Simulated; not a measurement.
## Several settings converged on TiN (Fm-3m, 2 atoms in the cell)

```
TiN
1.0
    0.00000     2.13060     2.13060
    2.13060     0.00000     2.13060
    2.13060     2.13060     0.00000
Ti N
1 1
Direct
  0.00000   0.00000   0.00000
  0.50000   0.50000   0.50000
```

Base method: PBEsol, default PAW files made with PBE (plane waves).

Base settings: basis.ecutwfc = 420 eV; kpoints.mp_grid.grid = 13 13 13; hamiltonian.xc = pbesol; hamiltonian.pseudopotentials = {kind: paw} (the program's default PAW files); scf.occupations.method = fermi_dirac; scf.occupations.width = 0.1 eV.

Core times come from one kind of shared machine, to one figure; runs under 30 s give none.

**Zone-centre phonons against the mesh**

In this ladder: phonons.method = dfpt.

Frequencies are those of the unrelaxed cell. TiN is a metal, so there is no LO-TO term to add.

Only quantities that move along the ladder and can be compared are tabulated.

```tsv
kpoints.mp_grid.grid	highest zone-centre frequency (cm⁻¹)	core time / last (rough)
4 4 4	527.0	–
5 5 5	507.8	–
7 7 7	491.7	–
8 8 8	490.5	–
10 10 10	487.0	–
16 16 16	489.5	0.2
20 20 20	489.5	0.3
24 24 24	489.4	0.6
30 30 30	489.5	1
```

Coarsest kpoints.mp_grid.grid that holds the highest zone-centre frequency within 10 cm⁻¹ of the last step, with all finer ones: 7 7 7; the step before is off by 18 cm⁻¹.

**The q mesh of the phonons**

In this ladder: kpoints.mp_grid.grid = 12 12 12; phonons.method = dfpt.

Only quantities that move along the ladder and can be compared are tabulated.

Thermal sums run over frequencies interpolated from this q mesh.

| phonons.qmesh | zero-point energy (meV/atom) | vibrational free energy at 300 K (meV/atom) | core time / last (rough) |
|---|---|---|---|
| 1 1 1 | 60.22 | 36.37 | – |
| 2 2 2 | 68.18 | 46.85 | 0.2 |
| 3 3 3 | 68.72 | 48.41 | 0.4 |
| 4 4 4 | 69.01 | 48.68 | 1 |

Coarsest phonons.qmesh that holds the vibrational free energy at 300 K within 1 meV/atom of the last step, with all finer ones: 3 3 3, at about 0.4 of the last step's time; the step before is off by 1.8 meV/atom.

Coarsest phonons.qmesh that holds the zero-point energy within 1 meV/atom of the last step, with all finer ones: 2 2 2, at about 0.2 of the last step's time; the step before is off by 8.8 meV/atom.

On the base run: the starting cell has typed, rounded lattice constants, without a prior relaxation at this level. Its lattice was rescaled by up to half a per cent. Spin polarisation is off, which suits TiN, a non-magnetic metal. In the base run, with a pressure of about -11 GPa the cell is away from its equilibrium volume at this level.

Keys are those of the program.
